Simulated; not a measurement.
Results of LDA (PAW) for a bilayer of one WS₂ and one WTe₂ layer sharing one in-plane lattice, with vacuum along c (overall formula WTeS; P3m1, No. 156, 6 atoms in the cell; start mp-1023931).

Run with plane-wave cutoff 520 eV, 12×12×2 k mesh (along the axes of the cell as run), Fermi–Dirac smearing 0.01 eV, no spin polarisation, scalar-relativistic PAW data made under PBE.

Cell (relaxed at this level):

```xyz
6
Lattice="3.2875 0.0000 0.0000 -1.6438 2.8471 0.0000 0.0000 0.0000 23.1540" Properties=species:S:1:pos:R:3 pbc="T T T"
Te     0.0000     1.8981    12.0995
Te     0.0000     1.8981     8.3328
W      0.0000     1.8981     3.7170
W      1.6438     0.9490    10.2189
S      1.6438     0.9490     2.2141
S      1.6438     0.9490     5.2249
```

Q: Predict the band gap, smallest direct gap on the k points sampled and direct gap at Γ.

A: 
band gap: 0.02 eV (under three smearing widths, so not firm)
smallest direct gap on the k points sampled: 0.28 eV
direct gap at Γ: 1.90 eV

Note: the run has no spin polarisation, so it can have missed a magnetic state; the relaxation could not lower the start's symmetry, so the cell can be a saddle point above a distorted one.

Spin–orbit coupling is not included; it can close the smallest gap of 0.02 eV.

Static lattice: no zero-point or thermal effects.

A start named mp-… is a Materials Project structure, which need not be a measured phase.
